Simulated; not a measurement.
## (Zr,Ta)N: TaZrN2

A 16-atom cell of (Zr,Ta)N started in the rock salt structure, site fractions Zr 0.500, Ta 0.500, short-range order -0.33 in the first shell of the mixed sites (0 is random, a negative value favours unlike neighbours), space group P4/mmm at the end, an ordered arrangement that its symmetry holds.

The mixing enthalpy is taken against the end members in the rock salt type (which need not be the stable form of TaN), relaxed in the same cell and mesh, with TaN held in the symmetric form, which may not be a minimum.

Computed with PBE (plane waves to 420 eV, PAW). Spin–orbit coupling is left out; the runs are not spin-polarised. Its k-point mesh 5×5×5, Fermi–Dirac width 0.05 eV.

The volume per atom comes out as 11.39 Å³ and the N–Zr bonds is 2.250 Å on average, from 2.247 to 2.251 (24). The N–Ta bonds is 2.250 Å on average, from 2.247 to 2.251 (24) and the mixing enthalpy per site of the mixed sublattice is 18 meV. The departure of the mean lattice parameter from Vegard's line comes out as under 0.15 %.

```yaml
crystal:
  lattice:
    - [0.00000, 4.50200, 4.50200]
    - [4.49498, 0.00000, 4.50200]
    - [4.49498, 4.50200, 0.00000]
  atoms:
    - { symbol: Zr, position: [0.00000, 0.00000, 0.00000] }
    - { symbol: Ta, position: [0.00000, 0.00000, 0.50000] }
    - { symbol: Ta, position: [0.00000, 0.50000, 0.00000] }
    - { symbol: Zr, position: [0.00000, 0.50000, 0.50000] }
    - { symbol: Zr, position: [0.50000, 0.00000, 0.00000] }
    - { symbol: Ta, position: [0.50000, 0.00000, 0.50000] }
    - { symbol: Ta, position: [0.50000, 0.50000, 0.00000] }
    - { symbol: Zr, position: [0.50000, 0.50000, 0.50000] }
    - { symbol: N, position: [0.25000, 0.25000, 0.25000] }
    - { symbol: N, position: [0.25000, 0.25000, 0.75000] }
    - { symbol: N, position: [0.25000, 0.75000, 0.25000] }
    - { symbol: N, position: [0.25000, 0.75000, 0.75000] }
    - { symbol: N, position: [0.75000, 0.25000, 0.25000] }
    - { symbol: N, position: [0.75000, 0.25000, 0.75000] }
    - { symbol: N, position: [0.75000, 0.75000, 0.25000] }
    - { symbol: N, position: [0.75000, 0.75000, 0.75000] }
```
